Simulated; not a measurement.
Start from AlPO4 (space group I-4, No. 82; a = 5.0344 Å, c = 7.4076 Å).

It is then changed as follows: a negative pressure, −2 GPa.

Levels (PAW): PBEsol (420 eV, scalar-relativistic without spin-orbit coupling); HSE06 (420 eV, spin-orbit coupling left out).

The geometry is relaxed with PBEsol.

| Item | Result |
|---|---|
| PBEsol lowest conduction level above the VBM at special points | Γ 5.44 eV; N 7.38 eV; M 8.09 eV |

With HSE06 at the same geometry, the lowest conduction level above the VBM at special points goes from Γ 5.44 eV; N 7.38 eV; M 8.09 eV to Γ 7.12 eV; N 9.32 eV; M 9.78 eV.

Single points use the geometry relaxed with PBEsol. The levels and masses belong to the bands next to the band gap. Load acts through the strain it causes; cell and atoms are relaxed under it. Stability against distortions was not tested.
